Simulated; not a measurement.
**How the lattice constant a of AuI (P4₂/ncm, No. 138) moves with the method**

No measured value is used here.

Q: Put these levels in order of the lattice constant a that they give for AuI (P4₂/ncm, No. 138), smallest first: LDA, PBE, PBE-D4, PBEsol, r²SCAN.

A: LDA (4.097 Å), PBEsol (4.206 Å), PBE-D4 (4.259 Å), r²SCAN (4.382 Å), PBE (4.598 Å)

Density-functional levels without +SOC have no spin–orbit coupling. The program's density-functional and Hartree–Fock values are scalar-relativistic unless marked +SOC, with PAW data made under PBE.
